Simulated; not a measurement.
For SnSb (Fm-3m, No. 225, 2 atoms in the cell; start COD 9013158), LDA (PAW) gives:

bulk modulus: 62.7 GPa
cohesive energy: 3.84 eV/atom

**Question.** What does PBEsol (PAW) give for the same quantities?

**Answer.** 
- bulk modulus: 59.1 GPa (drops by 5.7 %)
- cohesive energy: 3.36 eV/atom (shrinks by 0.48 eV/atom)

Changes are worked out from the printed values.

Unless a cell is named, each level is at its own relaxed cell (LDA 27.52, PBEsol 28.18 Å³/atom).

Levels without +SOC leave out spin–orbit coupling, which shifts energies and cells of such heavy elements.

Caveats: the bulk modulus is −V dP/dV from two relaxed cells at ±2 % in volume (LDA, PBEsol); the relaxation could not lower the start's symmetry, so the cell can be a saddle point above a distorted one (LDA, PBEsol). The program's density-functional and Hartree–Fock values are scalar-relativistic unless marked +SOC, with PAW data made under PBE.
